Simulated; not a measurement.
Cost and result by functional for the adsorption energy of NH2 on monolayer 1H MoS2, one in a 3x3 cell, started at the site 'hollow S-S-S', in the program (plane waves, PAW). Single points on the PBE structure, on one kind of machine; costs are rough ratios of the slab run's core time (references not counted) to the cheapest single point. r2SCAN's cost holds its higher cutoff (500 against 420 eV). Differences are taken against r2SCAN for comparison alone: no measured value is at hand, so the table doesn't rank accuracy. The points keep PBE's geometry, so the relaxation of a polaron and the settling of charge on one site are left out.

Host crystal: monolayer 1H MoS2, with a band gap (PBE, scalar-relativistic without spin-orbit coupling).

Set-up: 30 atoms; mesh 2x2x1; 0.01 eV smearing; dipole correction on; 1 atoms held, the rest relaxed; no symmetry held; spin-polarised, ending with about 1.0 μB a cell; orders that need a larger cell were not tried, no spin-orbit, no U, no dispersion correction. At the end it is bonded to S. In PBE it is, or lies within 0.03 eV of, the lowest of the starts that converged. These notes are the PBE run's. RPBE: The program's check for a lower electronic state was not made. r2SCAN: The program's check for a lower electronic state was not made. Adsorption energies are against NH3(g) − ½ H2(g). A negative adsorption energy means that the adsorbate is more stable on the surface than in its reference.

| functional | relative cost | adsorption energy (eV) | less r2SCAN (eV) |
|---|---|---|---|
| RPBE | 1 | 2.68 | 0.14 |
| r2SCAN | 2 | 2.54 | 0.00 |
| PBE (the relaxed run's value) | – | 2.54 | -0.01 |

The values span 0.14 eV, while the single points' costs differ by a factor of roughly 2. Differences are of unrounded values.

The program is a code for electronic structure.
